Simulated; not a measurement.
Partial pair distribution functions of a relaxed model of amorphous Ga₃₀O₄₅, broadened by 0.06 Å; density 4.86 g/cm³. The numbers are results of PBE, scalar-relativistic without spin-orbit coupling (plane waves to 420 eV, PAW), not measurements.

Preparation: random packing, a CHGNet melt and quench, and a DFT relaxation. O atoms were pushed apart under 1.9 Å during the dynamics, to hinder bonds among them. The hot cell started wider than the set density and was brought back towards it in steps. It is the lowest in DFT energy of 2 quenches. It is a model cell: composition and starting density were chosen by hand, and all elements were melted together. No dispersion term was used. Its density started from a set value of 4.86 and ended at 4.86 g/cm³. The simulated quench (nominally 88 K/ps over its main leg) is rapid and tends to freeze in more defects than a deposited or slowly cooled glass has. A cell of this size samples the disorder only roughly. The volume was held where the preparation left it and the shape relaxed, at a PBE pressure of -1.9 GPa (tension). Stress components on the final sampling reach 2.0 GPa.

```
r (Å)  g Ga-O  g Ga-Ga  g O-O
-----  ------  -------  -----
1.60     0.00     0.00   0.00
1.70     0.36     0.00   0.00
1.80     4.02     0.00   0.00
1.90     8.81     0.00   0.00
2.00     5.07     0.00   0.00
2.10     1.54     0.00   0.00
2.20     0.41     0.00   0.00
2.30     0.14     0.00   0.02
2.40     0.08     0.00   0.20
2.50     0.13     0.00   0.50
2.60     0.08     0.00   0.82
2.70     0.08     0.04   1.23
2.80     0.06     0.45   2.91
2.90     0.10     1.07   3.16
3.00     0.27     1.62   2.62
3.10     0.56     2.41   2.03
3.20     0.75     3.10   2.10
3.30     0.74     3.72   1.71
3.40     0.74     2.99   1.15
3.50     0.84     1.93   0.89
3.60     1.03     0.95   0.60
3.70     1.08     0.73   0.47
3.80     1.10     0.54   0.50
3.90     1.22     0.21   0.60
4.00     1.25     0.20   0.59
4.10     1.23     0.43   0.66
4.20     1.35     0.74   0.54
4.30     1.38     0.62   0.39
4.40     1.38     0.76   0.37
4.50     1.39     0.88   0.39
4.60     1.42     1.05   0.68
4.70     1.36     1.07   0.91
4.80     1.31     0.57   1.02
```

Within 2.34 Å each Ga has 4.47 O neighbours on average.
